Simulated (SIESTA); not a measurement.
# Predicting one run from its neighbours: the energy of slabs against their depth, a (111) slab of CaF2 (cut from a parent of space group no. 225; 9 atoms in the cell)

```yaml
crystal:
  lattice:
    - [3.88011, 0.00000, 0.00000]
    - [1.94005, 3.36027, 0.00000]
    - [0.00000, 0.00000, 21.92019]
  atoms:
    - { symbol: Ca, position: [0.00000, 0.00000, 0.35547] }
    - { symbol: Ca, position: [0.33333, 0.33333, 0.50000] }
    - { symbol: Ca, position: [0.66667, 0.66667, 0.64453] }
    - { symbol: F, position: [0.66667, 0.66667, 0.31934] }
    - { symbol: F, position: [0.33333, 0.33333, 0.39160] }
    - { symbol: F, position: [0.00000, 0.00000, 0.46387] }
    - { symbol: F, position: [0.66667, 0.66667, 0.53613] }
    - { symbol: F, position: [0.33333, 0.33333, 0.60839] }
    - { symbol: F, position: [0.00000, 0.00000, 0.68066] }
```
(The smallest cell of the table.)

Method: GGA PBE, numerical atomic orbitals TZP, PseudoDojo PBE standard norm-conserving potentials (rewritten from UPF to PSML) (SIESTA 5.4.2).

Base settings: XC.functional = GGA; XC.authors = PBE; potentials = PseudoDojo PBE standard; PAO.BasisSize = TZP; PAO.EnergyShift = 0.005 Ry; MeshCutoff = 350 Ry; kgrid.MonkhorstPack = 3 3 1; OccupationFunction = FD; ElectronicTemperature = 20 meV; MaxSCFIterations = 150.

The starting cell has typed, rounded lattice constants, without a prior relaxation at this level. The slab is cut from that crystal, and its faces are unrelaxed. Its lattice was rescaled by up to half a per cent. Spin polarisation is off, though cut faces can carry moments; a gap of a slab can lie between surface states. Values carry the incompleteness of an atom-centred basis.

Deep slabs follow E = 2Aγ + N·e, so a straight line through E against N gives the surface energy without a separate bulk run; a round N·e is taken off to keep the numbers short. The area A is 13.038 Å².

```
atoms N  E − N·(-800.149 eV) (eV)
-------  ------------------------
9                          0.6408
12                         0.5313
15                         0.4253
18                         0.3194
21                              ?
27                         0.0033
```

Task: Fit the line to the 5 rows given and predict the withheld one.

Result: Means: x̄ = 16.200, ȳ = 0.38402. Σ(x − x̄)(y − ȳ) = -6.745 and Σ(x − x̄)² = 190.8, so b = -0.03535 and a = ȳ − b·x̄ = 0.95669; γ = a/2A = 0.588 J/m² (unrelaxed) and e = -800.1843 eV per atom. The largest residual of the fitted rows is 0.0023. At x = 21 the line gives 0.2143 eV. The run gave 0.2139 eV, a miss of 0.0004 eV. The table is a window of a longer ladder. The rows were chosen because the form fits them, the withheld one included, so this shows the method and is no test of the form.

Left out of this page: 1 run of the series outside the window shown, repeating another row's setting, or not comparable.
